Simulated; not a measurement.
```yaml
crystal:
  lattice:
    - [1.59878, -4.88204, -4.87054]
    - [4.87467, 1.64932, 4.87467]
    - [-4.87054, -4.88204, 1.59878]
  atoms:
    - { symbol: Ta, position: [0.87991, 0.24893, 0.87613] }
    - { symbol: W, position: [0.93130, 0.12320, 0.43130] }
    - { symbol: Ta, position: [0.43524, 0.13079, 0.93524] }
    - { symbol: W, position: [0.50459, 0.99710, 0.50057] }
    - { symbol: Ta, position: [0.74509, 0.50107, 0.74887] }
    - { symbol: W, position: [0.81250, 0.37500, 0.31250] }
    - { symbol: W, position: [0.31250, 0.37500, 0.81250] }
    - { symbol: Ta, position: [0.37613, 0.24893, 0.37991] }
    - { symbol: W, position: [0.62443, 0.75290, 0.62041] }
    - { symbol: W, position: [0.69370, 0.62680, 0.19370] }
    - { symbol: W, position: [0.00057, 0.99710, 0.00459] }
    - { symbol: Ta, position: [0.18976, 0.61921, 0.68976] }
    - { symbol: Ta, position: [0.24887, 0.50107, 0.24509] }
    - { symbol: Ta, position: [0.56259, 0.87421, 0.06259] }
    - { symbol: Ta, position: [0.06241, 0.87579, 0.56241] }
    - { symbol: W, position: [0.12041, 0.75290, 0.12443] }
```

Level of theory: PBE (plane waves to 420 eV, PAW). Spin–orbit coupling is left out; the runs are not spin-polarised; with elements this heavy it can move edges by tenths of an eV. Its k-point mesh 5×6×5, Fermi–Dirac width 0.05 eV.

**Question.** Give the composition and order of this alloy cell, and its volume and bond lengths.

**Answer.** A 16-atom cell of (W,Ta) started in the body-centred cubic structure, site fractions W 0.500, Ta 0.500, short-range order -0.44 among the nearest mixed sites of the first mixed sublattice (0 is random, a negative value favours unlike neighbours), space group C2/m at the end, an ordered arrangement that its symmetry holds.
volume per atom: 17.06 Å³
Ta–W bonds (within 1.22 times the sum of covalent radii): 2.924 Å on average, from 2.763 to 3.281 (62)
Ta–Ta bonds (within 1.22 times the sum of covalent radii): 3.092 Å on average, from 2.851 to 3.242 (25)
W–W bonds (within 1.22 times the sum of covalent radii): 3.079 Å on average, from 2.735 to 3.310 (25)
These bonds take in both the first and the second neighbour shell of the body-centred cubic structure. The averages differ mainly because like pairs are more often second neighbours here, not because their nearest-neighbour bonds are that much longer.
